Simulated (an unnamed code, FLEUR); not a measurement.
A FLEUR input for a self-consistent single point of P2Pd (P1, 6 atoms in the cell) (DFT, PBEsol, all-electron FLAPW (FLEUR), scalar-relativistic valence):

Input of the input generator:

```
P2Pd FLAPW
&input film=f /
3.3761050000 -2.8701500000 0.0000000000
3.3761050000 2.8701500000 0.0000000000
-3.0289520000 0.0000000000 4.9034490000
1.8897261246
1.0 1.0 1.0

6
15 0.0743170000 0.3097710000 0.3545170000
15 0.9328880000 0.6941790000 0.6644940000
15 0.6780840000 0.9619030000 0.1744160000
15 0.2930920000 0.0459020000 0.8382840000
46 0.5073290000 -0.0114610000 0.4830180000
46 0.0142900000 0.4997070000 -0.0147290000

&comp jspins=1 /
&exco xctyp='PBEs' /
&kpt div1=4 div2=4 div3=4 gamma=t /
&end /
```

```xml
<?xml version="1.0" encoding="UTF-8" standalone="no"?>
<fleurInput fleurInputVersion="0.39">
   <comment>
      P2Pd FLAPW                                                                                          
   </comment>
   <calculationSetup>
      <cutoffs Kmax="4.4" Gmax="13.2" GmaxXC="13.2" numbands="0"/>
      <scfLoop itmax="100" minDistance="0.00001" maxIterBroyd="25" imix="Anderson" alpha="0.05" precondParam="0.0" spinf="2.0"/>
      <coreElectrons ctail="T" frcor="F" kcrel="0" coretail_lmax="0"/>
      <xcFunctional name="PBEs" relativisticCorrections="F"/>
      <magnetism jspins="1"/>
      <soc l_soc="F" theta="0.0" phi="0.0" spav="F"/>
      <expertModes spex="0" secvar="F"/>
      <geometryOptimization l_f="T" forcealpha="1.0" forcemix="BFGS" epsdisp="0.00001" epsforce="0.00001"/>
      <ldaU l_linMix="F" mixParam="0.05" spinf="1.0"/>
   </calculationSetup>
   <cell>
      <bzIntegration valenceElectrons="52.0" mode="hist" fermiSmearingEnergy="0.00036749">
         <kPointListSelection listName="default-1"/>
         <!-- k-points included here -->
         <xi:include xmlns:xi="http://www.w3.org/2001/XInclude" href="kpts.xml"> </xi:include>
      </bzIntegration>
      <!-- symmetry operations included here -->
      <xi:include xmlns:xi="http://www.w3.org/2001/XInclude" href="sym.xml"> </xi:include>
      <bulkLattice scale="1.0">
         <bravaisMatrix>
            <row-1>    6.3799138178926826    -5.4237974365206902     0.0000000000000000</row-1>
            <row-2>    6.3799138178926826     5.4237974365206902     0.0000000000000000</row-2>
            <row-3>   -5.7238897245594185     0.0000000000000000     9.2661756759437459</row-3>
         </bravaisMatrix>
      </bulkLattice>
   </cell>
   <atomSpecies>
      <species name="Phosphorous (P)" element="P" atomicNumber="15">
         <mtSphere radius="1.82" gridPoints="641" logIncrement="0.018"/>
         <atomicCutoffs lmax="8" lnonsphr="6"/>
         <electronConfig flipSpins="F">
            <coreConfig>(1s1/2) (2s1/2) (2p1/2) (2p3/2)</coreConfig>
            <valenceConfig>(3s1/2) (3p1/2) (3p3/2)</valenceConfig>
            <stateOccupation state="(3p1/2)" spinUp="0.5" spinDown="0.5"/>
            <stateOccupation state="(3p3/2)" spinUp="1.0" spinDown="1.0"/>
         </electronConfig>
         <energyParameters s="3" p="3" d="3" f="4"/>
      </species>
      <species name="Palladium (Pd)" element="Pd" atomicNumber="46">
         <mtSphere radius="1.98" gridPoints="697" logIncrement="0.018"/>
         <atomicCutoffs lmax="8" lnonsphr="6"/>
         <electronConfig flipSpins="F">
            <coreConfig>(1s1/2) (2s1/2) (2p1/2) (2p3/2) (3s1/2) (3p1/2) (3p3/2) (4s1/2) (3d3/2) (3d5/2)</coreConfig>
            <valenceConfig>(4p1/2) (4p3/2) (5s1/2) (4d3/2) (4d5/2)</valenceConfig>
            <stateOccupation state="(5s1/2)" spinUp="0.5" spinDown="0.5"/>
            <stateOccupation state="(4d3/2)" spinUp="1.8" spinDown="1.8"/>
            <stateOccupation state="(4d5/2)" spinUp="2.7" spinDown="2.7"/>
         </electronConfig>
         <energyParameters s="5" p="5" d="4" f="4"/>
         <lo type="SCLO" l="1" n="4" eDeriv="0"/>
      </species>
   </atomSpecies>
   <atomGroups>
      <atomGroup species="Phosphorous (P)">
         <relPos label="                   1">.0743170000 .3097710000 .3545170000</relPos>
         <force calculate="T" relaxXYZ="TTT"/>
      </atomGroup>
      <atomGroup species="Phosphorous (P)">
         <relPos label="                   2">-.0671120000 -.3058210000 -.3355060000</relPos>
         <force calculate="T" relaxXYZ="TTT"/>
      </atomGroup>
      <atomGroup species="Phosphorous (P)">
         <relPos label="                   3">-.3219160000 -.0380970000 .1744160000</relPos>
         <force calculate="T" relaxXYZ="TTT"/>
      </atomGroup>
      <atomGroup species="Phosphorous (P)">
         <relPos label="                   4">.2930920000 .0459020000 -.1617160000</relPos>
         <force calculate="T" relaxXYZ="TTT"/>
      </atomGroup>
      <atomGroup species="Palladium (Pd)">
         <relPos label="                   5">-.4926710000 -.0114610000 .4830180000</relPos>
         <force calculate="T" relaxXYZ="TTT"/>
      </atomGroup>
      <atomGroup species="Palladium (Pd)">
         <relPos label="                   6">.0142900000 .4997070000 -.0147290000</relPos>
         <force calculate="T" relaxXYZ="TTT"/>
      </atomGroup>
   </atomGroups>
   <output dos="F" band="F" slice="F">
      <checks vchk="F" cdinf="F"/>
      <bandDOS minEnergy="-.5*Htr" maxEnergy="0.5*Htr" sigma="0.015" storeEVData="T"/>
      <vacuumDOS vacdos="F" integ="F" star="F" nstars="0" locx1="0.0" locy1="0.0" locx2="0.0" locy2="0.0" nstm="0" tworkf="0.0"/>
      <unfoldingBand unfoldBand="F" supercellX="1" supercellY="1" supercellZ="1"/>
      <plotting iplot="0" polar="F">
         <plot TwoD="T" vec1="  1.0  0.0  0.0" vec2="  0.0  1.0  0.0" vec3="  0.0  0.0  1.0" zero="  0.0  0.0  0.0" file="plot"/>
      </plotting>
      <chargeDensitySlicing numkpt="0" minEigenval="0.0" maxEigenval="0.0" nnne="0" pallst="F"/>
      <specialOutput eonly="F"/>
      <magneticCircularDichroism mcd="F" energyLo="-10.0" energyUp="0.0"/>
   </output>
  <!-- We include the file relax.xml here to enable relaxations (see documentation) -->
  <xi:include xmlns:xi="http://www.w3.org/2001/XInclude" href="relax.xml"> <xi:fallback/> </xi:include>
</fleurInput>
```

### Question
Give the unnamed-code input for the same structure, mesh, smearing and functional.

### Answer
One input that does it (others would too):

Unnamed-code input:
```yaml
crystal:
  lattice:
    - [3.376105, -2.870150, 0.000000]
    - [3.376105, 2.870150, 0.000000]
    - [-3.028952, 0.000000, 4.903449]
  atoms:
    - { symbol: P, position: [0.074317, 0.309771, 0.354517] }
    - { symbol: P, position: [0.932888, 0.694179, 0.664494] }
    - { symbol: P, position: [0.678084, 0.961903, 0.174416] }
    - { symbol: P, position: [0.293092, 0.045902, 0.838284] }
    - { symbol: Pd, position: [0.507329, -0.011461, 0.483018] }
    - { symbol: Pd, position: [0.014290, 0.499707, -0.014729] }
kpoints:
  mp_grid: { grid: [4, 4, 4] }
hamiltonian:
  xc: pbesol
  pseudopotentials: { paw: { folder: ./paw }, kind: paw }
scf:
  occupations: { method: fermi_dirac, width: 0.01 }
output:
  forces: true
  eigenvalues: true
  stress: true
```

Basis, cutoffs, solver keys and any potentials are the target program's own. This input uses DFT, PBEsol, plane waves, PAW files made with PBE.

The starting cell comes from a database of computed structures (which also holds hypothetical and non-ambient phases and stackings), without a prior relaxation at this level. Its atoms were displaced at random from the sites of space group no. 15. For this run, on top of that: lattice scaled by 0.98.
